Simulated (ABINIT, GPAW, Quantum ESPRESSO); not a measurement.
## Bulk modulus against equilibrium volume of cubic perovskite BaHfO3 (space group 221) over programs and functionals

Each row is a third-order Birch-Murnaghan fit to seven to nine volumes of cubic perovskite BaHfO3 (space group 221) in one program and functional, each with its own basis, cutoff and mesh; V0 is in Å^3/atom and B0 in GPa. Along one equation of state d ln B/d ln V = -B', so if levels differed mainly by where they put the minimum, ln B0 would fall on a line in ln V0 with a slope near -B0'.

```csv
"program, functional, potentials",ln V0,ln B0,V0 (Å^3/atom),B0 (GPa)
"ABINIT, LDA, PseudoDojo",2.624,?,13.80,?
"Quantum ESPRESSO, LDA, GBRV",2.641,5.224,14.03,185.7
"GPAW, LDA, PAW",2.644,5.221,14.06,185.1
"ABINIT, PBEsol, PseudoDojo",2.656,5.147,14.25,171.9
"Quantum ESPRESSO, PBEsol, GBRV",2.665,5.150,14.37,172.4
"GPAW, PBEsol, PAW",2.673,5.145,14.48,171.5
"Quantum ESPRESSO, PBE, PSlibrary PAW",2.679,5.070,14.56,159.2
"ABINIT, PBE, PseudoDojo",2.693,5.055,14.77,156.8
"Quantum ESPRESSO, PBE, GBRV",2.699,5.063,14.87,158.0
"GPAW, PBE, PAW",2.706,5.062,14.97,157.9
```

Problem. Using a straight line, estimate the missing ln B0 at ln V0 = 2.624 from the other rows, showing the fit.

Solution. With u = ln V0 - 2.673, the rows have u = -0.032000, -0.029000, -0.017000, -0.008000, 0.000000, 0.006000, 0.020000, 0.026000, 0.033000. Means: u -0.00011111, ln B0 5.1263. About the means, the sum of products is -0.011946 and the sum of squares of u is 0.0044189; the slope is their ratio. Least squares gives ln B0 = 5.1260 - 2.703·u. Residuals (row less fit): 0.0115, 0.0166, -0.0250, 0.0024, 0.0190, -0.0398, -0.0169, 0.0073, 0.0252; standard error 0.0238 (degrees of freedom: 7). The slope is -2.7; the rows' own B0' run from 4.4 to 4.5, so the line is flatter than -B0': at one and the same volume the levels with the larger V0 are the stiffer ones. At the withheld row, u = -0.049000, so ln B0 = 5.1260 - 2.703 × (-0.049000) = 5.2584. The calculation gives 5.238, 0.0204 below the prediction (11.1 % of the range of ln B0 in the table). The row lies outside the fitted rows, so this is an extrapolation. From the scatter of the fitted rows alone, a prediction at this place has a standard error of 0.0306, so the miss is 0.7 times that.

The runs keep the symmetry of the cell, so they don't test it for distortions. The LDA file for Ba was generated anew from PseudoDojo's inputs, some of which were changed. The PBEsol file for Ba was generated anew from PseudoDojo's inputs, some of which were changed. Spin polarisation is off, and so is spin-orbit coupling; occupations are Fermi-Dirac, smeared by 0.05 eV in metals and 0.01 eV otherwise. Left out as too noisy or not bracketing the minimum: 2 further scans. Cutoffs and mesh are single choices, not tested for convergence of this quantity. No row is a reference.
